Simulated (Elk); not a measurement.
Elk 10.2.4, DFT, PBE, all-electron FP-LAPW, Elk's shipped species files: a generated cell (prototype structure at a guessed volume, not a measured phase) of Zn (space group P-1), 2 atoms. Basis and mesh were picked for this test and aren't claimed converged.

```json
{
  "cell": "2.66, 2.66, 4.94 Å; 90, 90, 120°",
  "task": "ground state",
  "xctype": "20",
  "swidth": "0.004 Hartree",
  "k mesh (ngridk)": "10×10×5",
  "maxscl": "100",
  "rgkmax": "7 (default)",
  "empty states an atom (nempty)": "4 (default)",
  "epspot (Hartree)": "1e-06 (default)",
  "epsengy (Hartree)": "0.0001 (default)",
  "k-points after symmetry": "252",
  "largest_matrix_size": "126",
  "valence_states": "26"
}
```

Settings of this run: mixtype = 1, beta0 = 0.01, tefvit = false; 4 threads, 1 BLAS thread.

```
loop  total energy (Hartree)  RMS change in potential
----  ----------------------  -----------------------
1             -3588.89898806                        -
2             -3589.49971301             0.2042156288
3             -3590.31642085             0.1921802309
4             -3591.25313793             0.1790759102
5             -3592.20556777             0.1663991249
6             -3593.08116676             0.1549524008
7             -3593.82293166             0.1447736490
8             -3594.44348892             0.1356056253
9             -3594.92693358             0.1270679003
10            -3595.23785272             0.1184881157
11            -3595.36681015             0.1092623262
12            -3595.32796625         0.9911299114E-01
13            -3595.15291065         0.8814467331E-01
14            -3594.88256722         0.7674708678E-01
…                          …                        …
26            -3592.49289923         0.4352665870E-02
27            -3592.45533419         0.3191009496E-02
28            -3592.42753877         0.2319835899E-02
29            -3592.40723571         0.1674258917E-02
30            -3592.39259945         0.1201290684E-02
31            -3592.38218887         0.8583967257E-03
32            -3592.37488493         0.6120379994E-03
33            -3592.36982938         0.4362542719E-03
…                          …                        …
44            -3592.35984265         0.9872917386E-05
45            -3592.35982287         0.6693103805E-05
46            -3592.35981192         0.4478290306E-05
47            -3592.35980622         0.2956251593E-05
48            -3592.35980238         0.1924718019E-05
49            -3592.35980058         0.1235369787E-05
50            -3592.35979966         0.7819203989E-06
51            -3592.35979918                        -
```

It converged after 51 self-consistent loops.

Q: Which change of one setting makes this cycle converge in far fewer steps?

A: Several could match; the one computed here: beta0 = 0.1 (19 self-consistent loops) or beta0 = 0.05 (default) (22 self-consistent loops), all else kept. With more settings changed, the fewest of all runs of this system: mixtype = 3 (default), beta0 = not set, mixsdb = 2, broydpm = [0.4, 0.15] (default) (14). The first change moves the result by: energy 0.067 meV/atom. Counts are of single runs.
